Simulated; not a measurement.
A computed series for MoTe2: response to strain

Start from MoTe$_{2}$ in the 2H-MoS2 type structure (space group P6_3/mmc, No. 194; a = 3.497 Å, c = 13.696 Å; layered, stacked along the Cartesian z axis). Axes: x lies along a and z along c of the hexagonal cell.

Strains are applied to the cell and any free atomic positions relax.

Level of theory: PBE-D3(BJ) (plane waves to 420 eV, PAW, scalar-relativistic without spin-orbit coupling).

```json
[
 {"case": "base", "band gap": "0.60 eV", "gap character": "indirect, Γ → K–Γ (44 % along)", "largest internal atomic displacement": "–"},
 {"case": "isotropic strain −2.54 %", "band gap": "0.33 eV", "gap character": "indirect, K–Γ (81 % along) → K–Γ (44 % along)", "largest internal atomic displacement": "?"},
 {"case": "isotropic strain −1.26 %", "band gap": "0.48 eV", "gap character": "indirect, K–Γ (81 % along) → K–Γ (44 % along)", "largest internal atomic displacement": "0.034 Å"},
 {"case": "isotropic strain −0.62 %", "band gap": "0.55 eV", "gap character": "indirect, K–Γ (81 % along) → K–Γ (44 % along)", "largest internal atomic displacement": "0.017 Å"},
 {"case": "tensor shear ε_yz = −0.45 %", "band gap": "0.60 eV", "gap character": "indirect, Γ → Γ–C (56 % along)", "largest internal atomic displacement": "?"}
]
```

**Question.** Some entries are withheld; estimate them.

**Answer.** 
- isotropic strain −2.54 %, largest internal atomic displacement: 0.067 Å
- tensor shear ε_yz = −0.45 %, largest internal atomic displacement: 0.015 Å

Spin-orbit coupling, missing from the scalar runs, can matter with Te. Stability against distortions was not tested. The program warned that a D3 coordination switch lies within reach, so dispersion energies are less smooth here. k-point labels follow each cell's own Brillouin zone.

The program is an electronic-structure code.
